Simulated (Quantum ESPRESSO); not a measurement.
## One base run on a (100) slab of Cl2 (cut from a parent of space group no. 64; 8 atoms in the cell) and variants with one or more settings moved

```
CELL_PARAMETERS angstrom
      4.04087     0.00000     0.00000
      0.00000     8.25116     0.00000
      0.00000     0.00000    15.26420
ATOMIC_POSITIONS crystal
  Cl 0.61452 0.60475 0.39308
  Cl 0.38548 0.39525 0.39308
  Cl 0.88548 0.10475 0.39308
  Cl 0.11452 0.89525 0.39308
  Cl 0.11452 0.60475 0.60692
  Cl 0.88548 0.39525 0.60692
  Cl 0.38548 0.10475 0.60692
  Cl 0.61452 0.89525 0.60692
```

Base run A: PBE, PseudoDojo standard norm-conserving (PBE) pseudopotentials (Quantum ESPRESSO), self-consistent single point.

Its settings: ecutwfc = 60 Ry; occupations = smearing; smearing = fd; degauss = 0.0099958 Ry; potentials = {Cl: Cl.upf}; K_POINTS = automatic 4 2 1 0 0 0; conv_thr = 1e-08 Ry; mixing_beta = 0.5.

The starting cell comes from a database of computed structures (which also holds hypothetical and non-ambient phases and stackings), without a prior relaxation at this level. The slab is cut from that crystal, and its faces are unrelaxed. Its lattice was rescaled in the plane by a random factor within 2.5 % of one. Spin polarisation is off, which suits closed-shell Cl2 molecules, and the cut leaves them whole; a gap of a slab can lie between surface states. In the base run, forces exceed 1 eV/Å.

ΔF is the free energy per atom less that of run A. A dash stands where there is no value to compare (another energy zero or no entropy term, no result, no spin, no clean gap, or a mesh too coarse for one). Absolute energies have different zeros for different potentials, functionals, Hubbard and dispersion terms and are not compared across them.

Run A gave: largest force (eV/Å) 1.211; gap on the mesh (eV) 2.530; k-points 6.

Runs:
- B: vacuum of 6 angstrom (first run: 12 Å)
- C: vacuum of 12 angstrom (first run: 12 Å); tstress: true → default; tefield: default → true; dipfield: default → true; edir: default → 3; emaxpos: default → 0.97; eopreg: default → 0.05; and 1 further keys
- D: K_POINTS: automatic 4 2 1 0 0 0 → automatic 7 4 1 0 0 0
- E: K_POINTS: automatic 4 2 1 0 0 0 → automatic 20 10 1 0 0 0
- F: lattice scaled in the plane by 1.03; ecutwfc: 60 Ry → 36 Ry
- G: mixing_beta: 0.5 → 0.8
- H: mixing_ndim: default → 12
- I: ecutwfc: 60 Ry → 40 Ry; pseudopotentials: {Cl: Cl.upf} → {Cl: cl_pbe_v1.4.uspp.F.UPF}; ecutrho: default → 200 Ry

Problem. What does run I change against A?

Solution. The largest force goes from 1.211 to 1.232 eV/Å and the gap on the mesh goes from 2.530 to 2.569 eV.

Problem. What does run F change against A?

Solution. The free energy goes up by 42.3 meV/atom, the largest force goes from 1.211 to 0.117 eV/Å and the gap on the mesh goes from 2.530 to 2.214 eV. Two settings move at once. The stretch lengthens the compressed Cl–Cl bonds, which relieves the forces and by itself would lower the energy; the rise in energy comes from the smaller basis at 36 Ry and is no strain energy.

```
run  ΔF (meV/atom)  largest force (eV/Å)  gap on the mesh (eV)  k-points
---  -------------  --------------------  --------------------  --------
A             0.00                 1.211                 2.530         6
B             0.43                 1.208                 2.527         6
C             0.00                 1.211                 2.530         6
D            -0.18                 1.213                 2.530        12
E            -0.18                 1.213                 2.530        66
F             42.3                 0.117                 2.214         6
G             0.00                 1.211                 2.530         6
H             0.00                 1.211                 2.530         6
I                –                 1.232                 2.569         6
```
